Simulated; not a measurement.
Tetragonal perovskite PbTiO₃, treated with RPBE (plane waves, PAW).

Numerical settings: plane-wave cutoff 520 eV, 10×10×8 k mesh (along the axes of the cell as run), Fermi–Dirac smearing 0.01 eV, no spin polarisation, scalar-relativistic PAW data made under PBE.

The volume scan:

| V (Å³/atom) | E − E_lowest (meV/atom) | P (GPa) |
|---|---|---|
| 14.405 | 3.14 | 1.746 |
| 14.705 | 0.74 | 0.821 |
| 15.005 | 0.00 | -0.010 |
| 15.305 | 0.71 | -0.739 |
| 15.605 | 2.69 | -1.354 |

Question: Estimate the bulk modulus from the pressures at 14.705 and 15.305 Å³/atom, and compare it with a fit to all energies.

Answer: B = −V dP/dV. Between V = 14.705 and 15.305 Å³/atom, dP/dV = (-0.739 − (0.821))/(15.305 − 14.705) = -2.60 GPa per Å³/atom; at the midpoint 15.005 Å³/atom this gives B ≈ 39.0 GPa. The third-order Birch–Murnaghan fit gives V0 = 15.002 Å³/atom, B0 = 38.7 GPa, B′ = 5.7, which lies within 1 % of that estimate.

Shape and atoms are relaxed at each volume.

Note: the cell is over a tenth larger than the published one: the level's own overestimate first of all, though another phase or state, or a fault of the published cell, is possible; the bulk modulus comes from volumes at which shape and atoms were relaxed.

Spin–orbit coupling is not included; it can shift volumes and moduli of such heavy elements.

Computing time: about 23 core-minutes (a rough figure).
